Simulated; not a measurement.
Energy of SnSe (space group No. 186) less that of SnSe (space group No. 62), by level of theory

The No. 186 cell is hypothetical: it was set up as wurtzite and relaxed to nearly flat hexagonal layers. No measured value is used here.

| level (code) | value (meV/atom) |
|---|---|
| PBE | 101 |
| PBEsol | (withheld) |
| PBE-D3(BJ) | 186 |

### Question
Fill in the missing entries.

### Answer

- PBEsol, value (meV/atom): 157

PBE-D3(BJ): a distance lies near a switch of the dispersion term, which can move the cell. Each level is taken at its own relaxed cell. The program's density-functional and Hartree–Fock values are scalar-relativistic unless marked +SOC, with PAW data made under PBE.
